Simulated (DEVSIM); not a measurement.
Device: Ti/Ta2O5/SiO2/p-Si capacitor, at 300 K.

```tsv
layer (left to right)	material	thickness (nm)	Na (cm⁻³)
1	Ta2O5	9.80	-
2	SiO2	0.890	-
3	Si	2200	7.1e16
```

Metal gate on the left, work function 4.33 eV. Fixed charge at the semiconductor interface 3.7e11 cm⁻² (in units of +e); no interface traps.

This is a model device: material constants are rounded textbook-type values typed into the input, and sizes, dopings and lifetimes were drawn at random. Values at 300 K.

```tsv
parameter	Ta2O5	SiO2	Si
gap (eV)	4.4	9	1.124
affinity (eV)	3.3	0.9	4.05
permittivity	24	3.9	11.7
Nc (cm⁻³)	-	-	2.86e19
Nv (cm⁻³)	-	-	3.1e19
```

Simulated with DEVSIM: 1D Poisson equation in equilibrium, Boltzmann statistics, complete ionisation; no quantum confinement or tunnelling. Metal contacts follow the ideal Schottky-Mott rule: no Fermi-level pinning, no interface dipoles.

The Ta2O5 thickness was swept, all else fixed.

```csv
Ta2O5 thickness (μm),flat-band voltage (V),minimum of the low-frequency capacitance (μF/cm²),capacitance of the dielectric stack (μF/cm²),threshold voltage (band bending 2φF) (V)
0.0039,-0.71,0.0927,2.27,0.16
0.0054,-0.72,0.0924,1.95,0.17
0.0069,-0.72,0.0920,1.72,0.17
0.0083,-0.73,0.0910,1.54,0.18
0.0098,-0.73,0.0898,1.39,0.18
0.012,-0.74,0.0884,1.22,0.19
```

From the first row to the last the flat-band voltage goes from -0.71 to -0.74. From the first row to the last the minimum of the low-frequency capacitance goes from 0.0927 to 0.0884.
